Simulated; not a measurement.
Take CsSnI3 in the cubic perovskite structure (space group Pm-3m, No. 221) as the base.

```yaml
crystal:
  lattice:
    - [6.27131, 0.00000, 0.00000]
    - [0.00000, 6.27131, 0.00000]
    - [0.00000, 0.00000, 6.27131]
  atoms:
    - { symbol: Cs, position: [0.00000, 0.00000, 0.00000] }
    - { symbol: Sn, position: [0.50000, 0.50000, 0.50000] }
    - { symbol: I, position: [0.50000, 0.00000, 0.50000] }
    - { symbol: I, position: [0.00000, 0.50000, 0.50000] }
    - { symbol: I, position: [0.50000, 0.50000, 0.00000] }
```

Cartesian axes are those of the cell as printed.

All numbers come from PBE, PAW, 420 eV (spin-orbit coupling left out).

Base values:

* **Hole mass**: 0.048 mₑ (at R)

The change: uniaxial strain ε_zz = +3.00 %, all other strain components held at zero; the atoms relax in the strained cell.

Q: How does this affect the electron mass, stress, hole mass and energy relative to the base?

A: The electron mass amounts to 0.043 mₑ along z, 0.71 mₑ across (at R); the stress (xx, yy, zz, yz, xz, xy; compression positive) amounts to (-0.04, -0.04, -0.82, 0.00, 0.00, 0.00) GPa; the hole mass changes from 0.048 mₑ (at R) to 0.063 mₑ along z, 0.059 mₑ across (at R); the energy goes up by 3.6 meV/atom.

With I present, leaving out spin-orbit coupling can change the band edges. The levels and masses belong to the bands next to the band gap. Masses are band curvatures over ±0.01 Å⁻¹ around the edge. No phonon test of stability was made. Many cubic perovskites are stable only at high temperature; tilts and polar distortions were not tested.
